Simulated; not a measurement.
System: cubic perovskite CsCdF3. Method: PBE-D3(BJ) (PAW).

Settings: plane-wave cutoff 520 eV, scalar-relativistic PAW data made under PBE.

Computed at the level's own relaxed cell.

Q: Predict the equilibrium volume per atom and lattice parameter a.

A: 
* **equilibrium volume per atom**: 18.48 Å³/atom
* **lattice parameter a**: 4.521 Å

Note: the relaxation could not lower the start's symmetry, so the cell can be a saddle point above a distorted one.

Spin–orbit coupling is not included.

Computed values are for the static lattice.

Computing time: roughly 90 core-seconds.

The program is a quantum-chemistry and plane-wave code.
